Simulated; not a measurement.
# SrTe: energy against volume

SrTe (rock salt, Fm-3m, 36.046 Å³/atom and stress up to 0.01 GPa in the relaxed cell, cube axes along x, y and z) under an equal strain ε along all three axes. PBEsol in a plane-wave DFT program (PAW, default set), 420 eV, 9×9×9 Γ-centred mesh, Fermi-Dirac smearing 0.05 eV; ions are relaxed, or left where forces stay under 0.02 eV/Å, within the symmetry of each cell.

Here V stands for volume and E for E less E0.

```csv
volume (Å³/atom),E less E0 (meV/atom),pressure (GPa)
33.9263,15.45,2.46
34.4482,8.55,1.78
34.9755,3.74,1.15
35.5081,0.92,0.56
36.0461,0.00,0.00
36.5895,0.88,-0.52
37.1383,3.49,-1.00
37.6926,7.74,-1.45
38.2524,13.54,-1.87
39.3885,?,?
```

Fit E of the 9 rows that show it with the third-order Birch-Murnaghan form, a cubic in V^(-2/3). With u = V^(-2/3) - 0.0917, the rows have u = 0.0037206, 0.0027544, 0.0018027, 0.0008653, -0.0000580, -0.0009676, -0.0018637, -0.0027466, -0.0036166. Least squares gives E = 0.002 + 128.6·u + 1075980·u² + 1453014·u³. Residuals (row less fit): 0.000, 0.000, 0.001, 0.000, 0.002, -0.004, 0.000, 0.004, -0.002; standard error 0.003 (degrees of freedom: 5). Its minimum lies at u = -0.0000598, so V0 = (0.0916402)^(-3/2) = 36.05. There d²E/du² = 2151000 and d³E/du³ = 8718000, so B0 = (4/9) × 36.05^(-7/3) × 2151000 × 0.160218 = 35.7 GPa (the last factor turns the table's units into GPa), and B0' = 4 + (2/3) × 0.0916402 × (8718000)/2151000 = 4.2. B0' rests on the cubic coefficient alone and has a standard error well below 0.1 from these residuals.

Question: What does the fit predict for E at V = 39.3885, and how far is the calculated value from it?

Answer: u = -0.0053186, so E = 0.002 + 128.6 × (-0.0053186) + 1075980 × (-0.0053186)² + 1453014 × (-0.0053186)³ = 29.536 meV/atom. The calculation gives 29.54 meV/atom, which the fit meets to the printed digits. The row lies outside the fitted rows, so this is an extrapolation. The scatter of the fitted rows lies at the last printed digit.

Spin-orbit coupling is left out, which can shift these values for the heavy elements here. Other structures, which can take over under pressure, weren't tried. The same form fitted to the pressure column gives B0' = 4.2; series where the two differ by over 0.4 aren't shown. Rows are the converged runs of the series near zero and its far end, less any whose ions stayed unrelaxed beside relaxed ones; series whose fitted rows scatter by over a few per cent of the range, as at a crossing or softening among them, aren't shown in this form.
